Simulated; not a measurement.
Model: Si(100) 2x1 dimer surface, one row of 4 dimers, 5 layers, bottom layer H-capped and fixed, every top atom capped by H; cell 7.7 x 15.3 Å; about 5 Å thick over the host's atoms, 24 atoms held; the lower dihydride is canted and the layers over it are shifted sideways by a few tenths of an Å, alike in all states. Calculation: PBE-D3(BJ) (plane waves to 420 eV, PAW). k mesh 2 x 1 x 1. The slab states were run without spin polarisation. Slab thickness, cell and mesh are as stated and are not converged limits. No zero-point or entropy terms are included. Each state was relaxed from one prepared geometry.

One SiH2Cl2 a cell is brought to Si(100)-2x1:H. Relaxed result near the molecule:

| atom | x (Å) | y (Å) | z (Å) |
|---|---|---|---|
| H(60) | 4.533 | 8.274 | 8.998 |
| H(61) | 8.897 | 8.296 | 8.996 |
| Si(a0) | 6.836 | 9.254 | 10.405 |
| Cl(a1) | 6.738 | 7.204 | 10.579 |
| Cl(a2) | 5.270 | 10.098 | 11.439 |
| H(a3) | 6.700 | 9.643 | 8.979 |
| H(a4) | 8.103 | 9.720 | 11.019 |

### Question
What is the adsorption energy against the free SiH2Cl2 and the slab before, and how much of it is dispersion?

### Answer
-0.35 eV (negative: bound); the D3 term gives -0.42 eV of it. Its closest contacts to the rest of the cell: H(a3)...H(60) 2.56 Å, H(a3)...H(61) 2.58 Å, H(a4)...H(61) 2.60 Å.
